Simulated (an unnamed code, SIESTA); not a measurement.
An unnamed-code input for a self-consistent single point of CsCo2As2 (I4/mmm, 5 atoms in the cell) (DFT, PBEsol with spin-orbit coupling, plane waves, PAW files made with PBE):

Unnamed-code input:
```yaml
crystal:
  lattice:
    - [-1.90054700, 1.90054700, 7.53960300]
    - [1.90054700, -1.90054700, 7.53960300]
    - [1.90054700, 1.90054700, -7.53960300]
  atoms:
    - { symbol: Cs, position: [0.00000000, 0.00000000, 0.00000000] }
    - { symbol: Co, position: [0.75000000, 0.25000000, 0.50000000] }
    - { symbol: Co, position: [0.25000000, 0.75000000, 0.50000000] }
    - { symbol: As, position: [0.33601000, 0.33601000, 0.00000000] }
    - { symbol: As, position: [0.66399000, 0.66399000, 0.00000000] }
kpoints:
  mp_grid: { grid: [6, 6, 6] }
hamiltonian:
  xc: pbesol
  pseudopotentials: { paw: { folder: ./paw }, kind: paw_fr }
magnetization:
  noncollinear: true
  spin_orbit: true
scf:
  occupations: { method: gaussian, width: 0.136 }
output:
  forces: true
  eigenvalues: true
  stress: true
```

Problem. Give the SIESTA input for the same structure, mesh, smearing and functional.

Solution. This is the input that was run; spellings and numerical settings could be chosen otherwise.

```
# files in the folder: Cs.psml Co.psml As.psml (PseudoDojo PBEsol fully relativistic)
SystemName  Cs(CoAs)2
SystemLabel cs(coas)2

NumberOfAtoms                5
NumberOfSpecies              3
%block ChemicalSpeciesLabel
  1 55 Cs
  2 27 Co
  3 33 As
%endblock ChemicalSpeciesLabel
LatticeConstant              1.0 Bohr
%block LatticeVectors
    -3.591513317    3.591513317   14.247784758
     3.591513317   -3.591513317   14.247784758
     3.591513317    3.591513317  -14.247784758
%endblock LatticeVectors
AtomicCoordinatesFormat      Ang
%block AtomicCoordinatesAndAtomicSpecies
     0.000000000    0.000000000    0.000000000  1
    -0.000000000    1.900547000    3.769801500  2
     1.900547000    0.000000000    3.769801500  2
     0.000000000   -0.000000000    5.066764008  3
     0.000000000   -0.000000000   10.012441992  3
%endblock AtomicCoordinatesAndAtomicSpecies

XC.functional                GGA
XC.authors                   PBEsol
PAO.BasisSize                TZP
PAO.EnergyShift              0.01 Ry
MeshCutoff                   300 Ry
%block kgrid.MonkhorstPack
    6   0   0  0.0
    0   6   0  0.0
    0   0   6  0.0
%endblock kgrid.MonkhorstPack
OccupationFunction           MP
OccupationMPOrder            0
ElectronicTemperature        1578.21 K
Spin                         spin-orbit
%block DM.InitSpin
  1 0.00 0.00 0.00
  2 0.00 0.00 0.00
  3 0.00 0.00 0.00
  4 0.00 0.00 0.00
  5 0.00 0.00 0.00
%endblock DM.InitSpin

MaxSCFIterations             150
SCF.Mixer.Method             Broyden
SCF.Mixer.Weight             0.25
SCF.Mixer.History            8
SCF.DM.Tolerance             1.0E-05
Diag.ParallelOverK           true
WriteForces                  true
```

Basis settings and potentials, where a program has them, do not carry over. This input uses DFT, GGA PBEsol with spin-orbit coupling, numerical atomic orbitals TZP, PseudoDojo PBEsol fully relativistic norm-conserving potentials (rewritten from UPF to PSML).

The starting cell comes from a database of computed structures (which also holds hypothetical and non-ambient phases and stackings), without a prior relaxation at this level. Its lattice was rescaled by a random factor within 2.5 % of one.
